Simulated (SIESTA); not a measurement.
SIESTA run on MoSeS (Amm2, 6 atoms in the cell): relaxation of cell and atoms.

Method of the run: GGA PBEsol, numerical atomic orbitals DZP, PseudoDojo PBEsol standard norm-conserving potentials (rewritten from UPF to PSML) (SIESTA 5.4.2).

```
CELL_PARAMETERS angstrom
     19.39874     0.00000     0.00000
      0.00000     1.62448     2.81398
      0.00000    -1.62448     2.81398
ATOMIC_POSITIONS crystal
  Mo 0.00000 0.55593 0.55593
  Mo 0.50000 0.33295 0.33295
  Se 0.58657 0.66625 0.66625
  Se 0.41343 0.66625 0.66625
  S  0.07890 0.22260 0.22260
  S  0.92110 0.22260 0.22260
```

Reference input (self-consistent single point, DFT, GGA PBEsol, numerical atomic orbitals DZP, PseudoDojo PBEsol standard norm-conserving potentials (rewritten from UPF to PSML)): XC.functional = GGA; XC.authors = PBEsol; potentials = PseudoDojo PBEsol standard; PAO.BasisSize = DZP; PAO.EnergyShift = 0.01 Ry; MeshCutoff = 350 Ry; kgrid.MonkhorstPack = 1 7 7; OccupationFunction = FD; ElectronicTemperature = 10 K; MaxSCFIterations = 150; SCF.Mixer.Method = Pulay; SCF.Mixer.Weight = 0.25. This run's input differs from it in these lines:

```diff
@@ -46,2 +46,7 @@
 Diag.ParallelOverK           true
+MD.TypeOfRun                 FIRE
+MD.Steps                     40
+MD.MaxForceTol               0.02 eV/Ang
+MD.VariableCell              true
+MD.MaxStressTol              0.05 GPa
 WriteForces                  true
```

The program printed (abridged):

```
        iscf     Eharris(eV)        E_KS(eV)     FreeEng(eV)     dDmax    Ef(eV) dHmax(eV)
   scf:    1   -10929.243312   -10987.794565   -10987.794565  0.789279 -1.570726 24.004224
   scf:    2   -10974.119107   -11006.173880   -11006.173880  0.686718 -4.424646 13.605765
   scf:    3   -11013.135739   -11013.738667   -11013.738667  0.346289 -4.149892  3.658712
   scf:    4   -11014.196297   -11014.027387   -11014.027387  0.050623 -4.314567  1.091492
   scf:    5   -11014.134188   -11014.129877   -11014.129877  0.074806 -3.925849  0.676628
   [... 4 lines left out ...]
   scf:   10   -11014.159392   -11014.159352   -11014.159352  0.001630 -3.951964  0.013292
   scf:   11   -11014.159339   -11014.159353   -11014.159353  0.000352 -3.952493  0.012244
   scf:   12   -11014.159357   -11014.159357   -11014.159357  0.000190 -3.951998  0.000185
   scf:   13   -11014.159357   -11014.159357   -11014.159357  0.000007 -3.952025  0.000208
SCF Convergence by DM+H criterion
max |DM_out - DM_in|         :     0.0000066242
max |H_out - H_in|      (eV) :     0.0002075018
SCF cycle converged after 13 iterations

Using DM_out to compute the final energy and forces

siesta: E_KS(eV) =           -11014.1594

siesta: E_KS - E_eggbox =    -11014.1594

siesta: Atomic forces (eV/Ang):
     1    0.000073   -0.000000    0.000188
     2   -0.000121    0.000000   -0.004824
     3    0.589028    0.000000    0.000493
     4   -0.588907    0.000000    0.000493
     5    0.066430   -0.000000   -0.000534
     6   -0.066503   -0.000000   -0.000534
   Tot    0.000000    0.000000   -0.004718
   Max    0.589028
   Res    0.197572    sqrt( Sum f_i^2 / 3N )
   Max    0.589028    constrained

   [... lines left out ...]
siesta: Pressure (static):         -3.76971769  kBar
siesta: Pressure (total):         -3.76971769  kBar
No target stress found, assuming hydrostatic MD.TargetPressure.
Target stress (kBar)
outcell: Cell volume (Ang**3)        :    173.4788
        iscf     Eharris(eV)        E_KS(eV)     FreeEng(eV)     dDmax    Ef(eV) dHmax(eV)
siesta: Pressure (static):         -0.22629602  kBar
siesta: Pressure (total):         -0.22629602  kBar
outcell: Cell volume (Ang**3)        :    173.4788
siesta: FreeEng =    -11014.217918
   [... lines left out ...]
siesta:    -0.000166    0.000000   -0.000000
siesta:     0.000000    0.000285    0.000000
siesta:    -0.000000    0.000000    0.000304

siesta: Cell volume =        173.478836 Ang**3

siesta: Pressure (static):
siesta:                Solid            Molecule  Units
siesta:          -0.00000154         -0.00000274  Ry/Bohr**3
siesta:          -0.00014124         -0.00025183  eV/Ang**3
siesta:          -0.22629602         -0.40348189  kBar
```

The run converged. 

Summary of the result:
* **Free energy E − TS**: -11014.2179 eV
* **Top of the valence band (on the code's own zero)**: -4.46 eV
* **Gap on the k-point mesh**: 1.26 eV (an upper bound: the 7 × 7 mesh misses the K point, where the band edges of single MoS₂ and MoSe₂ layers lie)
* **Pressure**: -0.02 GPa
* **Largest force (vector length)**: 0.003 eV/Å
* **Final cell**: a = 19.530 Å, b = 3.203 Å, c = 3.203 Å, α = 59.98°, β = 90.00°, γ = 90.00°
* **Final volume per atom**: 28.91 Å³
* **Relaxation steps**: 25

The starting cell comes from a database of computed structures (which also holds hypothetical and non-ambient phases and stackings), without a prior relaxation at this level. It alternates MoS₂ and MoSe₂ layers half of a apart, much farther than in the real layered crystals. No dispersion correction was used to pull them together, so the final a and volume describe nearly isolated layers, not a bulk crystal. Values carry the incompleteness of an atom-centred basis.

Cost on one core of a shared machine: roughly 6 min.
